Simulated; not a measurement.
Step 2 of the relaxation of B on the Si site + O vacancy in alpha cristobalite, charge +1: positions (Å) and forces (eV/Å). Level of theory: PBE, PAW (plane waves to 420 eV). 2×2×2 shifted k-points, no spin polarisation. The relaxation began from host sites, with small random moves.

```
95
Lattice="10.1661 0.0000 0.0000 0.0000 10.1661 0.0000 0.0000 0.0000 14.1976" Properties=species:S:1:pos:R:3:forces:R:3 pbc="T T T"
B      1.0470     4.1178     1.9014   -1.3954    4.5617    4.3369
Si     1.4731     1.4827    -0.0296    2.4018   -4.2231    0.3733
Si     3.5847     3.6088     3.5678    0.5092   -0.9505   -1.8705
Si     4.0275     1.0478     5.3185    0.2302   -0.0793    0.2111
O      0.4746     1.2322     5.8662   -0.0983   -0.0563   -0.1143
O      1.2457     0.4320     1.2189    0.3001    3.4634   -1.6687
O      2.0491     3.7793     2.9343   -2.0481    0.0242   -2.8558
O      3.0221     1.3145     6.5608   -0.1401    0.0411    0.0108
O      3.7541     2.0672     4.0726   -0.2174    0.3871   -0.0807
O      3.8404     4.6111     4.7729   -0.1211    0.2398    0.3508
O      4.6437     3.8259     2.2999   -1.6793   -0.1084    1.1076
Si     1.0433     4.0407     8.8728    0.2523   -0.1218   -0.3673
Si     1.4956     1.4899     7.1024    0.0702    0.1845   -0.2317
Si     3.5928     3.5970    10.6433   -0.0607    0.0918   -0.2428
Si     4.0422     1.0595    12.4238    1.6808   -0.4625   -2.2698
O      0.5138     1.2394    12.9378   -0.5159    0.8198    0.0482
O      1.2277     0.4743     8.3298   -0.0336   -0.1658    0.3123
O      1.3214     3.0162     7.6321   -0.0756    0.2193    0.2625
O      2.0703     3.7698    10.1063   -0.0495   -0.0614    0.1798
O      3.0493     1.2895    13.6587   -3.1326    1.3383    2.4262
O      3.7705     2.0641    11.1794   -0.1497    0.0068    0.3814
O      3.8548     4.6078    11.8925   -0.0661   -0.1134    0.0842
O      4.6035     3.8656     9.4097    0.1548   -0.0085    0.0257
Si     1.0456     9.1057     1.7884   -0.3283   -1.9540    0.7304
Si     1.5301     6.5782     0.0065   -1.8834   -0.5027   -0.5856
Si     3.5856     8.6700     3.5491    0.6524    0.0788    0.1509
Si     4.0367     6.1270     5.3236   -0.0833    0.7434    0.3834
O      0.4791     6.3066     5.8658   -0.2824   -0.0951   -0.3180
O      1.2232     5.5618     1.2415   -0.3166   -4.4632    1.2995
O      1.3161     8.0833     0.5489   -0.0196    0.8263    0.4849
O      2.0678     8.8571     3.0153   -0.3079    0.1286   -0.2300
O      3.0208     6.4038     6.5638    0.0213   -0.1265   -0.1944
O      3.7742     7.1516     4.0845   -0.0604   -0.2102    0.0038
O      3.8542     9.6902     4.7814   -0.0513    0.0338   -0.0698
O      4.6086     8.9471     2.3087   -0.2198   -0.0192    0.0671
Si     1.0483     9.1214     8.8784    0.1858   -0.1634   -0.5160
Si     1.4915     6.5807     7.0939    0.2153   -0.0067    0.4372
Si     3.5853     8.6706    10.6454    0.2214   -0.0053   -0.2033
Si     4.0423     6.1349    12.4148    0.0951    0.1354    0.0567
O      0.4707     6.3542    12.9560    0.3682   -0.1376    0.3976
O      1.2265     5.5634     8.3430   -0.0152    0.0746   -0.1291
O      1.3169     8.1038     7.6299   -0.0352    0.1434    0.2247
O      2.0719     8.8546    10.1126   -0.2459    0.0875    0.0644
O      2.9945     6.4259    13.6341    1.4217   -0.2787   -0.4245
O      3.7625     7.1536    11.1850    0.0640   -0.1239    0.0975
O      3.8684     9.6971    11.8864   -0.1386    0.3557    0.3668
O      4.6037     8.9402     9.4135    0.2902    0.0866   -0.0355
Si     6.1323     4.0375     1.7667    0.9378    0.2035    0.1865
Si     6.5838     1.4933     0.0063   -0.4654    0.3841    0.2948
Si     8.6832     3.6229     3.5524    0.0511   -1.6025   -0.1988
Si     9.1160     1.0567     5.3218    0.0840    0.0115    0.1990
O      5.5550     1.2203     5.8592   -0.1608    0.0719   -0.1538
O      6.3067     0.4812     1.2343    0.0371   -0.1807    0.0353
O      6.3967     3.0235     0.5313    0.2017   -0.3688   -0.3530
O      7.1695     3.7589     3.0038   -0.2402    0.2061   -0.3265
O      8.0960     1.3246     6.5606    0.0983   -0.0114   -0.1319
O      8.8590     2.0714     4.0802   -0.0156    0.5399   -0.2415
O      8.9554     4.6135     4.7712    0.1397    0.3898    0.4909
O      9.7077     3.8935     2.3045    4.3880    0.2005   -2.2771
Si     6.1349     4.0370     8.8777   -0.3010    0.1869   -0.4343
Si     6.5721     1.5005     7.0938    0.0102    0.0147    0.0067
Si     8.6718     3.5959    10.6399   -0.3074    0.5351   -0.0251
Si     9.1014     1.0578    12.4181   -1.2046   -0.3491   -0.9755
O      5.5605     1.2377    12.9625   -0.0218   -0.0048    0.0848
O      6.3106     0.4797     8.3300   -0.0206   -0.1354    0.1645
O      6.3978     3.0242     7.6370   -0.0145   -0.0893   -0.0177
O      7.1437     3.7738    10.1105    0.3588   -0.1252    0.3525
O      8.1057     1.3101    13.6636    0.6276    0.0192   -0.0635
O      8.8488     2.0765    11.1860    0.2578   -0.4764    0.4647
O      8.9406     4.6022    11.8926    0.0855   -0.0340   -0.0027
O      9.6895     3.8547     9.4149    0.0637   -0.0115   -0.0787
Si     6.1324     9.1138     1.7716   -0.0448    0.1661    0.2635
Si     6.5757     6.5796     0.0060    0.2103   -0.0122   -0.1060
Si     8.6683     8.6800     3.5535   -0.0821   -0.2858    0.2155
Si     9.1242     6.1314     5.3166   -0.0721    0.4732    0.4253
O      5.5527     6.3030     5.8655    0.0833   -0.0584   -0.0484
O      6.3121     5.5658     1.2425   -0.0388   -0.1072    0.0744
O      6.3909     8.1032     0.5374    0.0529   -0.0413   -0.1715
O      7.1517     8.8467     3.0076   -0.0928    0.0617   -0.1215
O      8.0955     6.4013     6.5575    0.4079   -0.1249   -0.3422
O      8.8505     7.1472     4.0796    0.0438    0.1467   -0.0667
O      8.9390     9.6965     4.7815    0.0385    0.0830    0.0525
O      9.6912     8.9473     2.3137    0.1764    0.1718   -0.2162
Si     6.1370     9.1208     8.8687   -0.3295    0.1726    0.0452
Si     6.5821     6.5791     7.0998   -0.2768    0.0381   -0.0206
Si     8.6716     8.6665    10.6510   -0.0139   -0.3085   -0.8928
Si     9.1167     6.1358    12.4210    0.1323   -0.0093    0.1720
O      5.5632     6.3070    12.9650   -0.3236   -0.0281   -0.1125
O      6.3080     5.5585     8.3276    0.0048   -0.1001    0.1880
O      6.4006     8.1045     7.6381    0.0338   -0.1800   -0.1436
O      7.1477     8.8440    10.1118    0.1645    0.0840    0.1621
O      8.0962     6.4023    13.6548   -0.0750    0.0256    0.0517
O      8.8480     7.1464    11.1791   -0.0239    0.0174    0.0294
O      8.9379     9.6941    11.8794    0.4262    0.8023    0.6818
O      9.6960     8.9382     9.4088   -0.3540    0.0058    0.4137
```

The cell's energy here lies 4.35 eV above the relaxed end, reached after 37 steps.
